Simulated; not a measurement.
# A computed series for Mg2FeH6: response to strain

Base system: Mg2FeH6 (space group Fm-3m, No. 225; non-magnetic).

```xyz
9
Lattice="0.0000 3.1720 3.1720 3.1720 0.0000 3.1720 3.1720 3.1720 0.0000" Properties=species:S:1:pos:R:3 pbc="T T T"
Mg     1.5860     1.5860     1.5860
Mg     4.7580     4.7580     4.7580
Fe     0.0000     0.0000     0.0000
H      3.1720     4.7936     3.1720
H      3.1720     1.5504     3.1720
H      1.5504     3.1720     3.1720
H      4.7936     3.1720     3.1720
H      3.1720     3.1720     4.7936
H      3.1720     3.1720     1.5504
```

Cartesian axes are those of the cell as printed.

Strains are applied to the cell and any free atomic positions relax; under biaxial strain the out-of-plane vector relaxes too.

Computed with PBEsol (plane waves to 420 eV, PAW, spin-orbit coupling left out).

Candidates:
(a) isotropic strain −5.39 %
(b) isotropic strain +0.31 %
(c) biaxial strain +4.61 %, plane normal [110]
(d) uniaxial strain ε_xx = +1.02 %

Before the change:

The band gap comes out as 1.80 eV.

### Question
Order them by band gap, lowest first.

### Answer
(c) biaxial strain +4.61 %, plane normal [110] (1.67 eV), (d) uniaxial strain ε_xx = +1.02 % (1.77 eV), (b) isotropic strain +0.31 % (1.79 eV), (a) isotropic strain −5.39 % (1.92 eV)

A biaxial case was relaxed in a doubled cell and then solved in the primitive one. Relaxations started from symmetric cells, and stability against distortions was not tested. No other phases were tried; the real material may already have changed phase under such loads. Seeded moments were not kept for the base. The final runs are not spin-polarised.

The program is a quantum-chemistry and plane-wave code.
